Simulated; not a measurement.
Start from MoP (space group P-6m2, No. 187).

```xyz
2
Lattice="3.2408 0.0000 0.0000 -1.6204 2.8066 0.0000 0.0000 0.0000 3.1954" Properties=species:S:1:pos:R:3 pbc="T T T"
Mo     0.0000     0.0000     0.0000
P      1.6204     0.9355     1.5977
```

Cartesian axes are those of the cell as printed.

The values are results of PBE (plane waves to 420 eV, PAW, without spin-orbit coupling), not measurements.

Before the change:

```
Quantity                         Result
-----------------------------  --------
Shortest interatomic distance  246.0 pm
```

It is then changed as follows: a pure shear with ε_xz = ε_zx = -0.0133; the atoms relax in the strained cell.

Q: How does this affect the shortest interatomic distance and energy relative to the base?

A: The shortest interatomic distance falls by 2.7 pm (246.0 pm → 243.3 pm); the energy rises by 5.4 meV/atom.

Without a gap, meshes like the base's 16×16×15 leave anisotropic stresses uncertain by several tenths of a GPa, and small strain energies with them. Whether these cells are dynamically stable was not tested. All final runs are without spin polarisation. An odd electron count without spin: MoP.

The program is a code for electronic structure.
